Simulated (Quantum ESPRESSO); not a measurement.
Output of a Quantum ESPRESSO run (abridged):

```
     Message from routine setup:
     using ibrav=0 with symmetry is DISCOURAGED, use correct ibrav instead
     G-vector sticks info
     --------------------
     sticks:   dense  smooth     PW     G-vecs:    dense   smooth      PW
     Sum        4309    4309   1187               171583   171583   24833

     bravais-lattice index     =            0
     lattice parameter (alat)  =      16.4982  a.u.
     unit-cell volume          =    1621.1705 (a.u.)^3
     number of atoms/cell      =           18
     number of atomic types    =            3
     number of electrons       =       164.00
     number of Kohn-Sham states=           98
     kinetic-energy cutoff     =      85.0000  Ry
     charge density cutoff     =     340.0000  Ry
     scf convergence threshold =      1.0E-11
     mixing beta               =       0.3000
     number of iterations used =            8  plain     mixing
     Exchange-correlation= SLA  PW   NOGX NOGC
                           (   1   4   0   0   0   0   0)

     crystal axes: (cart. coord. in units of alat)
               a(1) = (   0.307671  -0.951493   0.000000 )
               a(2) = (   0.307671   0.951493   0.000000 )
               a(3) = (   0.000000   0.000000   0.616594 )

     reciprocal axes: (cart. coord. in units 2 pi/alat)
               b(1) = (  1.625115 -0.525490  0.000000 )
               b(2) = (  1.625115  0.525490 -0.000000 )
               b(3) = ( -0.000000  0.000000  1.621812 )

     ./Bi.upf
     Pseudo is Norm-conserving + core correction, Zval = 15.0
     Using radial grid of 1456 points,  8 beta functions with:

     ./Te.upf
     Pseudo is Norm-conserving + core correction, Zval = 16.0
     Using radial grid of 1278 points,  9 beta functions with:

     ./O.upf
     Pseudo is Norm-conserving + core correction, Zval =  6.0
     Using radial grid of  926 points,  5 beta functions with:

     atomic species   valence    mass     pseudopotential
   [... lines left out ...]
        15        O      tau(  15) = (   0.1538353  -0.4737293   0.4624456  )
        16        O      tau(  16) = (   0.4615058   0.4737293   0.1541485  )
        17        O      tau(  17) = (   0.1538353   0.4737293   0.1541485  )
        18        O      tau(  18) = (   0.4615058  -0.4737293   0.4624456  )

     number of k points=     8  Gaussian smearing, width (Ry)=  0.0015
                       cart. coord. in units 2pi/alat
        k(    1) = (   0.0000000   0.0000000   0.0000000), wk =   0.0740741
        k(    2) = (   0.0000000   0.0000000   0.5406041), wk =   0.1481481
        k(    3) = (   0.5417050   0.1751633   0.0000000), wk =   0.2962963
        k(    4) = (   0.5417050   0.1751633   0.5406041), wk =   0.5925926
        k(    5) = (   1.0834100   0.0000000   0.0000000), wk =   0.1481481
        k(    6) = (   1.0834100   0.0000000   0.5406041), wk =   0.2962963
        k(    7) = (  -0.0000000  -0.3503266   0.0000000), wk =   0.1481481
        k(    8) = (  -0.0000000  -0.3503266   0.5406041), wk =   0.2962963

     Dense  grid:   171583 G-vectors     FFT dimensions: ( 100, 100,  60)

     Initial potential from superposition of free atoms

     starting charge     163.9969, renormalised to     164.0000
     Self-consistent Calculation

     iteration #  1     ecut=    85.00 Ry     beta= 0.30
     Davidson diagonalization with overlap
     ethr =  1.00E-02,  avg # of iterations =  2.0

     total energy              =   -1466.58564081 Ry
     estimated scf accuracy    <       5.49354088 Ry

     iteration #  2     ecut=    85.00 Ry     beta= 0.30
     Davidson diagonalization with overlap
     ethr =  3.35E-03,  avg # of iterations =  2.0

     total energy              =   -1467.41590901 Ry
     estimated scf accuracy    <       0.41541153 Ry

     iteration #  3     ecut=    85.00 Ry     beta= 0.30
     Davidson diagonalization with overlap
     ethr =  2.53E-04,  avg # of iterations =  2.0

     total energy              =   -1467.47714864 Ry
     estimated scf accuracy    <       0.12228226 Ry

   [... 10 blocks of this kind left out ...]

     iteration # 14     ecut=    85.00 Ry     beta= 0.30
     Davidson diagonalization with overlap
     ethr =  2.09E-13,  avg # of iterations =  3.5

     total energy              =   -1467.47864967 Ry
     estimated scf accuracy    <          9.4E-11 Ry

     iteration # 15     ecut=    85.00 Ry     beta= 0.30
     Davidson diagonalization with overlap
     ethr =  1.00E-13,  avg # of iterations =  2.0
     End of self-consistent calculation

          k = 0.0000 0.0000 0.0000 ( 21421 PWs)   bands (ev):

   -27.9708 -27.9402 -27.9341 -27.9273 -27.8575 -27.8516 -27.8039 -27.7990
   -27.7977 -27.7954 -11.7145 -11.6990 -11.6899 -11.4734 -11.4690 -11.4627
   -11.4601 -11.4516 -11.4425 -11.4165 -11.3986 -11.3953 -11.3886 -11.3836
   -11.3825 -11.3814 -11.3654 -11.3598 -11.3582 -11.3543 -10.3852  -8.4012
    -8.0557  -7.9385  -7.7552  -7.4439  -7.1126  -6.4000  -6.2750  -6.2649
    -6.0376  -5.3976  -1.7182   0.0836   0.0908   0.1632   1.8916   1.9989
     2.3420   4.3516   4.6105   5.1607   5.3310   5.3785   5.4273   5.5050
     5.5740   6.1308   6.4471   6.8484   7.0376   7.2639   7.4153   7.4211
     7.8103   7.8474   8.0058   8.2306   8.3322   8.3781   8.6066   8.7647
     8.7851   8.8033   8.9595   9.1117   9.2126   9.2473   9.4937   9.5148
     9.6274   9.7031  11.9477  13.1320  13.5899  14.1635  14.2192  15.1411
    15.4373  15.5533  15.6564  15.9498  16.1619  16.5525  16.6281  16.9133
    17.0296  17.6024

          k = 0.0000 0.0000 0.5406 ( 21420 PWs)   bands (ev):

   -27.9616 -27.9433 -27.9369 -27.9305 -27.8560 -27.8531 -27.8028 -27.8003
   -27.7971 -27.7960 -11.6989 -11.6886 -11.6312 -11.4886 -11.4652 -11.4564
   -11.4443 -11.4442 -11.4357 -11.4215 -11.4150 -11.4089 -11.4054 -11.3959
   -11.3906 -11.3841 -11.3833 -11.3803 -11.3774 -11.3659 -10.0604  -9.1681
    -8.0022  -7.5569  -7.4604  -7.1761  -6.8588  -6.7819  -6.7619  -6.1929
    -6.0881  -5.6406  -1.2833  -0.0798   0.2000   0.2626   0.9889   2.5344
     3.2076   4.2590   4.4880   4.7369   4.9906   5.4593   5.4691   5.6968
     6.0298   6.2463   6.4019   7.0562   7.1541   7.3510   7.3914   7.4283
     7.4496   7.5386   7.6567   8.2820   8.3509   8.4839   8.6331   8.6569
     8.8256   8.8595   8.9160   9.0530   9.3172   9.3350   9.3647   9.3831
     9.4869   9.6055  11.8324  13.3500  14.2565  14.3123  14.5696  14.8196
    15.1568  15.6839  15.6868  15.9237  15.9427  16.2146  16.5181  16.8791
    17.0319  17.3268

   [... 6 blocks of this kind left out ...]

     the Fermi energy is    10.7757 ev

!    total energy              =   -1467.47864967 Ry
   [... lines left out ...]
     atom    6 type  2   force =    -0.00000000   -0.00000000    0.00000000
     atom    7 type  3   force =     0.00000000    0.00595901   -0.00152697
     atom    8 type  3   force =     0.00000000   -0.00595901    0.00152697
     atom    9 type  3   force =    -0.00000000   -0.00595901   -0.00152697
     atom   10 type  3   force =     0.00000000    0.00595901    0.00152697
     atom   11 type  3   force =     0.00000000   -0.00606174    0.00000000
     atom   12 type  3   force =     0.00000000    0.00606174   -0.00000000
     atom   13 type  3   force =     0.00000000    0.00606174    0.00000000
     atom   14 type  3   force =     0.00000000   -0.00606174   -0.00000000
     atom   15 type  3   force =     0.00000000    0.00101025   -0.00000000
     atom   16 type  3   force =     0.00000000   -0.00101025    0.00000000
     atom   17 type  3   force =     0.00000000   -0.00101025    0.00000000
     atom   18 type  3   force =     0.00000000    0.00101025   -0.00000000

     Total force =     0.020922     Total SCF correction =     0.000006

          total   stress  (Ry/bohr**3)                   (kbar)     P=      -37.17
  -0.00025538   0.00000000   0.00000000          -37.57        0.00        0.00
   0.00000000  -0.00024233   0.00000000            0.00      -35.65        0.00
   0.00000000   0.00000000  -0.00026028            0.00        0.00      -38.29

   JOB DONE.
```

Q: What input produced this log?

A: Other spellings and defaults could give the same log, and not every line can be read from it. The input that was run (DFT, LDA (PW92), plane waves, PseudoDojo standard norm-conserving (LDA) pseudopotentials):

```fortran
&control
    calculation = 'scf'
    prefix = 'Bi2TeO6'
    outdir = './out'
    pseudo_dir = './'
    tprnfor = .true.
    tstress = .true.
/
&system
    ibrav = 0
    nat = 18
    ntyp = 3
    ecutwfc = 85
    occupations = 'smearing'
    smearing = 'gaussian'
    degauss = 0.00147
/
&electrons
    conv_thr = 1.0e-11
    mixing_beta = 0.3
/
ATOMIC_SPECIES
Bi   208.9804  Bi.upf
Te   127.6000  Te.upf
O     15.9990  O.upf
CELL_PARAMETERS angstrom
   2.6861050000    -8.3069700000     0.0000000000
   2.6861050000     8.3069700000     0.0000000000
   0.0000000000     0.0000000000     5.3831500000
ATOMIC_POSITIONS crystal
Bi    0.3274300000    0.6725700000    0.0113900000
Bi    0.6725700000    0.3274300000    0.9886100000
Bi    0.1725700000    0.8274300000    0.5113900000
Bi    0.8274300000    0.1725700000    0.4886100000
Te    0.5000000000    0.5000000000    0.5000000000
Te    0.0000000000    0.0000000000    0.0000000000
O     0.3904200000    0.6095800000    0.4222600000
O     0.6095800000    0.3904200000    0.5777400000
O     0.1095800000    0.8904200000    0.9222600000
O     0.8904200000    0.1095800000    0.0777400000
O     0.7781500000    0.7218500000    0.2500000000
O     0.2218500000    0.2781500000    0.7500000000
O     0.7218500000    0.7781500000    0.7500000000
O     0.2781500000    0.2218500000    0.2500000000
O     0.4989400000    0.0010600000    0.7500000000
O     0.5010600000    0.9989400000    0.2500000000
O     0.0010600000    0.4989400000    0.2500000000
O     0.9989400000    0.5010600000    0.7500000000
K_POINTS automatic
3 3 3  0 0 0
```

The starting cell comes from a database of computed structures (which also holds hypothetical and non-ambient phases and stackings), without a prior relaxation at this level. With a pressure of about -4 GPa the cell is away from its equilibrium volume at this level.
